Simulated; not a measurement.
```xyz
18
Lattice="4.3949 0.0000 0.0000 -2.1974 3.8061 0.0000 0.0000 0.0000 32.4381" Properties=species:S:1:pos:R:3 pbc="T T T"
Zn     0.0000     0.0000    -0.1524
Te     0.0000     0.0000     2.5326
Zn     0.0000     2.5374     3.4064
Te     0.0000     2.5374     6.0832
Zn     2.1974     1.2687     6.9621
Te     2.1974     1.2687     9.6399
Zn     0.0000     0.0000    10.5162
Te     0.0000     0.0000    13.1832
Hg     0.0000     2.5374    14.3861
Se     0.0000     2.5374    17.0543
Hg     2.1974     1.2687    17.9924
Se     2.1974     1.2687    20.6902
Hg     0.0000     0.0000    21.6261
Se     0.0000     0.0000    24.3260
Hg     0.0000     2.5374    25.2596
Se     0.0000     2.5374    27.9610
Hg     2.1974     1.2687    28.9059
Se     2.1974     1.2687    31.6216
```

Level of theory: PBE (plane waves to 420 eV, PAW). No spin–orbit coupling; with elements this heavy it can move edges by tenths of an eV. Its k-point mesh 9×9×1, Fermi–Dirac width 0.01 eV.

This cell holds two materials in layers. Name them, and give its gap.

A (111) superlattice of 4 double layers of ZnTe and 5 of HgSe (both in the zinc blende type), in-plane lattice that of GaSb; the cell holds Zn4Te4Hg5Se5.
```
Item                                                                        Value
------------------------------------------------------------------  -------------
PBE gap of the superlattice over the mesh and listed points off it  under 0.05 eV
```
